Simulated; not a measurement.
A relaxation of the atoms of H₄BrN (P-43m in the reference geometry, R3m once one H atom is moved; 6 atoms in the cell) with the program.

Method: LDA (PW92), default PAW files made with PBE (plane waves).

The change in words: one atom moved by 0.15 angstrom; relax: default → atoms; relax.f_tol: default → 0.05 eV/Å. Reference geometry:
```
CELL_PARAMETERS angstrom
      4.01210     0.00000     0.00000
      0.00000     4.01210     0.00000
      0.00000     0.00000     4.01210
ATOMIC_POSITIONS crystal
  H  0.14921 0.14921 0.85079
  H  0.14921 0.85079 0.14921
  H  0.85079 0.85079 0.85079
  H  0.85079 0.14921 0.14921
  Br 0.50000 0.50000 0.50000
  N  0.00000 0.00000 0.00000
```

Reference input (self-consistent single point, DFT, LDA (PW92), plane waves, default PAW files made with PBE): basis.ecutwfc = 420 eV; kpoints.mp_grid.grid = 6 6 6; hamiltonian.xc = lda; hamiltonian.pseudopotentials = {kind: paw} (the program's default PAW files); scf.occupations.method = fixed. This run's input differs from it in these lines:

```diff
@@ -9,3 +9,3 @@
     - { symbol: H, position: [0.14921000, 0.85079000, 0.14921000] }
-    - { symbol: H, position: [0.85079000, 0.85079000, 0.85079000] }
+    - { symbol: H, position: [0.87237500, 0.87237500, 0.87237500] }
     - { symbol: H, position: [0.85079000, 0.14921000, 0.14921000] }
@@ -25,2 +25,4 @@
     method: fixed
+relax:
+  f_tol: 0.05
 output:
```

Output (repeated stretches shortened):

```
   [... SCF lines of the steps left out ...]
relax step   1: F+E_penalty+E_count = -3132.95997760 eV  Δ(F+E_penalty+E_count) = +0.000e0 eV  max|allowed force component| = 5.497e0 eV/Å  Δτ_max = 0.0000 Å  (6 SCF iters, dr2 threshold 6.25e-5 eV, accepted)
relax step   2: F+E_penalty+E_count = -3133.56503074 eV  Δ(F+E_penalty+E_count) = -6.051e-1 eV  max|allowed force component| = 9.787e-1 eV/Å  Δτ_max = 0.1093 Å  (6 SCF iters, dr2 threshold 1.00e-4 eV, accepted)
relax step   3: F+E_penalty+E_count = -3133.60936763 eV  Δ(F+E_penalty+E_count) = -4.434e-2 eV  max|allowed force component| = 3.485e-1 eV/Å  Δτ_max = 0.1235 Å  (6 SCF iters, dr2 threshold 5.99e-5 eV, accepted)
relax step   4: F+E_penalty+E_count = -3133.61356348 eV  Δ(F+E_penalty+E_count) = -4.196e-3 eV  max|allowed force component| = 1.560e-2 eV/Å  Δτ_max = 0.0130 Å  (4 SCF iters, dr2 threshold 7.59e-6 eV, accepted)
relax step   5: F+E_penalty+E_count = -3133.61356355 eV  Δ(F+E_penalty+E_count) = -6.709e-8 eV  max|allowed force component| = 1.594e-2 eV/Å  Δτ_max = 0.0000 Å  (3 SCF iters, accepted)
the relaxation is at rest under the 6 symmetry operations that the run kept from its start: a minimum is not shown …
Stability not checked: this state was not tested for a lower state beside it, because too few of the mixer's solves of this state at the end of the SCF gave a …
Free energy (F): -3133.613564 eV
Internal energy: -3133.613564 eV  (E = F + TS)
E sigma→0 (E₀):  -3133.613564 eV
Fermi energy:    0.777981 eV
--- Forces (eV/Å), atoms counted from 1 ---
  atom   1  H     -0.00868076    -0.00868076    -0.00298850
  atom   2  H     -0.00868076    -0.00298850    -0.00868076
   [... lines left out ...]
    - { symbol: H, position: [0.8524356084505494, 0.8524356084505494, 0.8524356084505494] }
    - { symbol: H, position: [0.8527096998630985, 0.1548542648962187, 0.1548542648962187] }
    - { symbol: Br, position: [0.5031913746219696, 0.5031913746219696, 0.5031913746219696] }
    - { symbol: N, position: [0.0035397872719453117, 0.00353978727194531, 0.003539787271945311] }
```

The run converged.  The full log also holds: “iter 5 did not close the SCF: its close was put off for the readings that it lacked (scf_convergence_deferred on its scf_iter line)”.

Summary of the result:
```
Item                                                      Value
------------------------------------------------  -------------
Free energy E − TS (on the zero of these files)   -3133.6136 eV
Top of the valence band (on the code's own zero)        0.78 eV
Gap on the k-point mesh                                 3.88 eV
Pressure                                              -2.26 GPa
Largest force (vector length)                        0.028 eV/Å
Relaxation steps                                              5
```

The starting cell comes from a database of computed structures (which also holds hypothetical and non-ambient phases and stackings), without a prior relaxation at this level. Its lattice was rescaled by up to half a per cent. For this run, on top of that: one atom moved by 0.15 angstrom. The relaxation keeps the symmetry of its start, so its end need not be a minimum. The program's pressure includes its estimate of the finite-basis (Pulay) stress.

Keys are those of the program.
